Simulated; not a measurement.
```
CELL_PARAMETERS angstrom
     11.96264    -0.00062     0.00340
     -0.00062    11.96563     0.00107
      0.00340     0.00107    11.95152
ATOMIC_POSITIONS crystal
  Ga 0.50173 0.00928 0.99964
  Ga 0.74904 0.23975 0.99940
  Ga 0.75070 0.01022 0.25065
  Ga 0.00106 0.01260 0.00123
  Ga 0.24782 0.24103 0.00119
  Ga 0.50002 0.50890 0.00037
  Ga 0.74895 0.73992 0.00031
  Ga 0.24868 0.01200 0.24977
  Ga 0.50156 0.24082 0.24940
  Ga 0.74122 0.50494 0.24307
  Ga 0.49298 0.00733 0.49245
  Ga 0.76197 0.25252 0.49989
  Ga 0.76011 0.99923 0.75130
  Ga 0.00082 0.51030 0.99860
  Ga 0.25034 0.73864 0.99917
  Ga 0.00752 0.24682 0.25629
  Ga 0.24362 0.50215 0.25603
  Ga 0.50030 0.73911 0.25041
  Ga 0.98859 0.99706 0.50047
  Ga 0.25522 0.25817 0.49458
  Ga 0.49643 0.50351 0.50611
  Ga 0.74834 0.75083 0.51290
  Ga 0.25559 0.00453 0.75612
  Ga 0.48866 0.25235 0.74894
  Ga 0.75560 0.50287 0.74355
  Ga 0.00709 0.74500 0.24291
  Ga 0.00136 0.48485 0.49994
  Ga 0.25494 0.74476 0.49323
  Ga 0.98760 0.25258 0.75084
  Ga 0.26153 0.49817 0.75052
  Ga 0.50150 0.73902 0.75078
  Ga 0.98928 0.75134 0.74932
  As 0.62559 0.12465 0.12523
  Sb 0.87631 0.37394 0.12489
  As 0.87760 0.12689 0.37557
  As 0.12469 0.12787 0.12711
  Sb 0.37365 0.37467 0.12645
  As 0.62227 0.62526 0.12267
  Sb 0.87527 0.87649 0.12320
  As 0.37282 0.13014 0.37226
  Sb 0.62408 0.37465 0.37653
  Sb 0.87487 0.62289 0.37650
  Sb 0.62645 0.12698 0.62454
  As 0.87533 0.37492 0.62483
  As 0.87486 0.12536 0.87520
  As 0.12731 0.62219 0.12466
  Sb 0.37455 0.87515 0.12532
  As 0.12693 0.37320 0.37538
  As 0.37514 0.62046 0.37521
  Sb 0.62478 0.87507 0.37542
  Sb 0.12306 0.12810 0.62394
  As 0.37501 0.37707 0.62324
  As 0.62527 0.62254 0.62729
  As 0.87243 0.87501 0.62728
  As 0.37489 0.12745 0.87726
  Sb 0.62491 0.37619 0.87340
  As 0.87309 0.62507 0.87295
  Sb 0.12503 0.87666 0.37322
  Sb 0.12496 0.62135 0.62490
  Sb 0.37705 0.87334 0.62471
  Sb 0.12493 0.37496 0.87450
  As 0.37714 0.62253 0.87484
  Sb 0.62640 0.87334 0.87493
  Sb 0.12316 0.87500 0.87719
```

The mixing enthalpy is taken against the end members in the zinc blende type, relaxed in the same cell and mesh.

These are PBE (plane waves to 420 eV, PAW) values and carry that method's errors. Scalar-relativistic, without spin–orbit coupling; with elements this heavy it can move edges by tenths of an eV. Its k-point mesh 2×2×2 shifted by 0.5, 0.5, 0.5, Fermi–Dirac width 0.01 eV.

### Question
Give the composition and order of this alloy cell, and its volume, bond lengths, mixing enthalpy and gap.

### Answer
A 64-atom cell of Ga(As,Sb) started in the zinc blende structure, site fractions As 0.500, Sb 0.500, short-range order -0.23 among the nearest mixed sites of the first mixed sublattice (0 is random, a negative value favours unlike neighbours), space group P1 at the end.
* **volume per atom**: 26.73 Å³
* **Ga–Sb bonds (within 1.22 times the sum of covalent radii)**: 2.663 Å on average, from 2.627 to 2.703 (64)
* **As–Ga bonds (within 1.22 times the sum of covalent radii)**: 2.520 Å on average, from 2.484 to 2.552 (64)
* **mixing enthalpy per site of the mixed sublattice**: 45 meV
* **departure of the mean lattice parameter from Vegard's line**: under 0.15 %, inside the noise of the relaxations
* **PBE gap over the mesh and listed points off it**: closed or nearly so
